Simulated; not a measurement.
**GeO2: point defects**

Base system: a 12-atom supercell of GeO₂ in the rutile structure (space group P4_2/mnm, No. 136; a = 4.4875 Å, c = 2.9050 Å) at its relaxed geometry.

One neutral defect a cell, atoms relaxed at fixed cell.

Computed with PBE, no spin-orbit coupling.

```json
[
 {"variant": "perfect supercell", "largest displacement of a host atom from its site in the perfect cell": "–", "pressure": "0.0 GPa"},
 {"variant": "H interstitial (started 1.63 Å from the nearest host atom)", "largest displacement of a host atom from its site in the perfect cell": "0.30 Å", "pressure": "17.1 GPa"},
 {"variant": "Se on a O site", "largest displacement of a host atom from its site in the perfect cell": "[?]", "pressure": "[?]"},
 {"variant": "Zn on a Ge site", "largest displacement of a host atom from its site in the perfect cell": "0.08 Å", "pressure": "7.4 GPa"},
 {"variant": "Li interstitial (started 1.70 Å from the nearest host atom), symmetric start", "largest displacement of a host atom from its site in the perfect cell": "0.21 Å", "pressure": "20.3 GPa"}
]
```

Q: Some entries are withheld; estimate them.

A: 
- Se on a O site, largest displacement of a host atom from its site in the perfect cell: 0.31 Å
- Se on a O site, pressure: 34.3 GPa

Pure GeO₂ is non-magnetic; other spin states of the defect cells were not ruled out. In so small a cell the defect repeats every few ångströms: this is an ordered compound, not a dilute defect. The mesh was chosen for an insulator and is coarse for cells that the defect leaves without a gap, as the donors H and Li do. Defects with a symmetric start kept the site's symmetry and may sit on a saddle; the others started slightly shaken. Seeded moments were not kept for H interstitial (started 1.63 Å from the nearest host atom), Se on a O site and Li interstitial (started 1.70 Å from the nearest host atom).
